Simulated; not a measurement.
**One structure in several materials: (100) film, 5 layers, bare**

Computed with PBE (plane waves to 420 eV, PAW).

Model cells with vacuum, each cut from its own PBE crystal and relaxed in the symmetry of the start; in-plane lattice held, smallest surface cell. Spin was allowed only where a name says so.

No spin-orbit coupling.

| material | gap (eV) |
|---|---|
| KCl (rock salt) | 4.93 |
| LiF (rock salt) | 6.83 |
| PbTe (rock salt) | ? |
| LiCl (rock salt) | ? |
| MgO (rock salt) | 3.57 |

### Question
Complete the blanks.

### Answer

- PbTe (rock salt), gap (eV): 0.91
- LiCl (rock salt), gap (eV): 5.87
